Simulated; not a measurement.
# CdI₂ in the CdI2 type structure (space group P-3m1, No. 164; layered, stacked along the Cartesian z axis)

```
CdI2
1.0
    4.24651     0.00000     0.00000
   -2.12326     3.67759     0.00000
    0.00000     0.00000     6.89622
Cd I
1 2
Direct
  0.00000   0.00000   0.00000
  0.33333   0.66667   0.24938
  0.66667   0.33333   0.75062
```

All numbers come from r2SCAN+rVV10, spin-orbit coupling left out. Γ-centred 9×9×5 mesh, Fermi–Dirac width 0.05 eV.

| Quantity | Result |
|---|---|
| Volume per atom | 35.90 Å³ |
| Density | 5.65 g/cm³ |
| Band gap | 2.76 eV, indirect, k = (0, 0.111, -0.200) in the run's primitive reciprocal basis → k = (0, 0.444, 0.400) in the run's primitive reciprocal basis |
| Total energy | -7773.451 eV/atom (σ→0; compares only within this code and set-up) |

With I present, leaving out spin-orbit coupling can change the band edges. Whether these cells are dynamically stable was not tested.
